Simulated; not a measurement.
Defect migration in fcc Ir: Mo-vacancy pair (Mo on one host Ir site, one Ir site vacant), neutral cell. The step: a nearby Ir atom hops onto the vacant site (Mo-vacancy distance between ideal sites 2.74 → 3.87 Å); the atom moves 2.70 Å along (0.00, -0.49, 0.49) of the unit cell; the moving atom starts with neighbours 4 Ir at 2.72, 4 Ir at 2.74, 2 Ir at 2.75, Ir at 2.76 Å and ends with 4 Ir at 2.72, 3 Ir at 2.74, 3 Ir at 2.75; Mo at 2.73 Å. DFT values are from the program (plane-wave PAW, 420 eV unless said) in a cell of 32 host sites, spin-restricted, static, with no finite-size correction. Forms of the defect that were not tried may lie lower. The start lies 0.19 eV above the end of the step (PBE, 2×2×2 mesh). For the PBE band: the saddle point's order was not checked, and it lies on a symmetry element of the cell, where a band can be held.

| Level | Forward barrier (eV) | Cost of the band or of the saddle's single point |
|---|---|---|
| CHGNet universal potential (has no charge state), its own band | 0.64 | - |
| PBE, a 2×2×2 k-point mesh shifted by half a step, band relaxed | 2.27 | very roughly 30 core-minutes |
| PBE, a 4×4×4 k-point mesh shifted by half a step, same geometries | 2.54 | very roughly 4 core-minutes |
| r2SCAN at 500 eV, a 2×2×2 k-point mesh shifted by half a step, same geometries | 2.22 | roughly 110 core-seconds |

The program is a code for electronic structure.
